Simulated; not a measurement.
Base system: PbI2 in the CdI2 type structure (space group P-3m1, No. 164).

```yaml
crystal:
  lattice:
    - [4.55992, 0.00000, 0.00000]
    - [-2.27996, 3.94900, 0.00000]
    - [0.00000, 0.00000, 7.05391]
  atoms:
    - { symbol: Pb, position: [0.00000, 0.00000, 0.00000] }
    - { symbol: I, position: [0.33333, 0.66667, 0.26672] }
    - { symbol: I, position: [0.66667, 0.33333, 0.73328] }
```

Cartesian axes are those of the cell as printed.

Level of theory: r2SCAN+rVV10 (plane waves to 500 eV, PAW, scalar-relativistic without spin-orbit coupling).

Perturbation: the cell is scaled by 0.9932 in all directions, atoms relaxed at fixed cell.

Problem. Predict the stress tensor and what it implies for the stiffness.

Solution. Stress of the strained cell less that of the base (GPa, compression positive):
```
   0.33    0.00    0.00
   0.00    0.33    0.00
   0.00    0.00    0.27
```

Then B = −ΔP/(ΔV/V₀) with ΔV/V₀ = -0.0203 gives secant stiffness values (nonlinear terms included at this strain): B (at held cell shape, above the free-shape value) ≈ 15 GPa.

Whether these cells are dynamically stable was not tested.

The program is a first-principles code.
